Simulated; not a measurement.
Base system: TaCo3 (space group R-3m, No. 166; a = 5.0929 Å, c = 18.5112 Å (hexagonal axes); non-magnetic).

Computed with DFT with PBEsol, PAW potentials and a 420 eV plane-wave cutoff, no spin-orbit coupling.

Before the change:

The density is 12.86 g/cm³ and the shortest interatomic distance is 2.404 Å.

The change: cell and atoms relaxed at a pressure of 7.5 GPa.

Question: What does the calculation give for the density and shortest interatomic distance after the change?

Answer: The density grows by 0.33 g/cm³, from 12.86 g/cm³ to 13.19 g/cm³; the shortest interatomic distance drops by 0.0185 Å (2.404 Å → 2.386 Å).

Load acts through the strain it causes; cell and atoms are relaxed under it. Stability against distortions was not tested. Competing high-pressure phases were not computed. Seeded moments were not kept for the base. The final runs are not spin-polarised.
